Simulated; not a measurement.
Effect of tensor shear ε_xz = +1.60 % on ZnSiP2

The parent structure is ZnSiP₂ in the chalcopyrite structure (space group I-42d, No. 122; a = 5.306 Å, c = 10.380 Å). Axes: x, y, z lie along a, b, c of the conventional cell.

Modification: tensor shear ε_xz = +1.60 % (engineering shear γ = 0.0320); the atoms relax in the strained cell.

The values are results of plane-wave PAW DFT at the LDA level (unnamed code 420 eV), without spin-orbit coupling, not measurements. Γ-centred 9×9×9 mesh, Fermi–Dirac width 0.05 eV.

* **Volume per atom**: 18.26 Å³ (base 18.27 Å³)
* **Shortest interatomic distance**: 2.232 Å (base 2.242 Å)
* **Energy relative to the base (free energy F)**: +4.4 meV/atom
* **Pressure (mean of the normal stresses, compression positive)**: 0.2 kbar (base 0.0 kbar)
* **Band gap**: 1.01 eV (base 1.11 eV)
* **Gap character**: direct at Γ (base direct at Γ)
* **Electron mass**: 1.4 mₑ along z, 0.24 mₑ across (at Γ) (base 1.5 mₑ along c, 0.24 mₑ across (at Γ))
* **Valence-band top at Γ (three highest levels, from the VBM)**: 0.00, -0.22, -0.31 eV (base 0.00, -0.11, -0.11 eV)
* **Largest internal atomic displacement**: 0.020 Å
* **Stress (xx, yy, zz, yz, xz, xy; compression positive)**: (0.03, -0.02, 0.05, 0.00, -2.41, 0.00) GPa

Effective masses come from finite differences of ±0.01 Å⁻¹. Whether these cells are dynamically stable was not tested. k-point labels follow each cell's own Brillouin zone.
